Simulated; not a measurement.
Consider a 16-atom cell of (Mo,W) started in the body-centred cubic structure, site fractions Mo 0.125, W 0.875, short-range order 0.00 among the nearest mixed sites of the first mixed sublattice (0 is random, a negative value favours unlike neighbours), space group C2/m at the end, an ordered arrangement that its symmetry holds. Its start:

```
CELL_PARAMETERS angstrom
      1.59320    -4.78145    -4.78138
      4.78143     1.59437     4.78143
     -4.78138    -4.78145     1.59320
ATOMIC_POSITIONS crystal
  W  0.87500 0.25000 0.87500
  Mo 0.93807 0.12455 0.43807
  W  0.43718 0.12487 0.93718
  W  0.50032 0.99996 0.50005
  W  0.74995 0.50004 0.74968
  Mo 0.81193 0.37545 0.31193
  W  0.31282 0.37513 0.81282
  W  0.37500 0.25000 0.37500
  W  0.62424 0.75000 0.62576
  W  0.68790 0.62511 0.18790
  W  0.00005 0.99996 0.00032
  W  0.18688 0.62422 0.68688
  W  0.24968 0.50004 0.24995
  W  0.56312 0.87578 0.06312
  W  0.06210 0.87489 0.56210
  W  0.12576 0.75000 0.12424
```

The mixing enthalpy is taken against the end members in the body-centred cubic type, relaxed in the same cell and mesh.

Level of theory: PBE (plane waves to 420 eV, PAW). Spin–orbit coupling is left out; the runs are not spin-polarised. Its k-point mesh 5×6×5, Fermi–Dirac width 0.05 eV.

```tsv
end member	weight	volume per atom (Å³)
Mo	0.125	15.79
W	0.875	16.13
```

**Question.** Predict the alloy's volume, bond lengths and mixing enthalpy.

**Answer.** 
- volume per atom = 16.09 Å³
- W–W bonds (within 1.22 times the sum of covalent radii) = 2.935 Å on average, from 2.752 to 3.184 (85, first and second neighbours of the body-centred lattice together)
- Mo–W bonds (within 1.22 times the sum of covalent radii) = 2.951 Å on average, from 2.751 to 3.182 (26, again both shells together)
- Mo–Mo bonds (within 1.22 times the sum of covalent radii) = 2.757 Å on average, from 2.757 to 2.757 (1, a first neighbour, so not to be compared with the averages over both shells)
- mixing enthalpy per site of the mixed sublattice = -1 meV, close to zero and too small for its sign to be sure at this mesh
- departure of the mean lattice parameter from Vegard's line = under 0.15 %, inside the noise of the relaxations
